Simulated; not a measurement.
HfB2: strain along the normal

HfB2 (AlB2 type, P6/mmm, 9.732 Å³/atom at rest, c along z) under an equal strain ε in the (0001) plane with the normal axis free, as in a coherent film. PBEsol in a plane-wave DFT program (PAW, default set), 420 eV, 21×21×17 Γ-centred mesh, Fermi-Dirac smearing 0.10 eV; ions are relaxed within the symmetry of each cell.

Here s stands for strain and y for normal strain.

| strain (%) | normal strain (%) |
|---|---|
| -3.00 | ? |
| -1.50 | 0.84 |
| -1.00 | 0.55 |
| -0.50 | 0.28 |
| 0.00 | 0.00 |
| 0.50 | -0.28 |
| 1.00 | -0.55 |
| 1.50 | -0.83 |

The 7 complete rows are fitted with a straight line, y against s. Means: s 0, y 0.001. About the means, the sum of products is -3.8850 and the sum of squares of s is 7.0000; the slope is their ratio. Least squares gives y = 0.001 - 0.5550·s. Residuals (row less fit): 0.006, -0.006, 0.002, -0.001, -0.004, 0.004, 0.002; standard error 0.005 (degrees of freedom: 5). The slope, -0.56 ± 0.00, is the elastic response of the normal axis, −2C13/C33.

Problem. What does the fit predict for y at s = -3.00, and how far is the calculated value from it?

Solution. y = 0.001 - 0.5550 × (-3.0) = 1.666%. The calculation gives 1.71%, 0.044% above the prediction (1.7 % of the range of y in the table). The row lies outside the fitted rows, so this is an extrapolation. The fitted rows scatter only by rounding.

One order more, fitted to all 13 runs of the series, follows each within 0.01, so the miss is the next term of a smooth law. In a metal these values are sensitive to mesh and smearing; energies are taken to zero smearing, stresses follow the free energy. Rows are the converged runs of the series near zero and its far end; series whose fitted rows scatter by over a few per cent of the range, as at a crossing or softening among them, aren't shown in this form. Most that stay on the fit to the last digits aren't either.
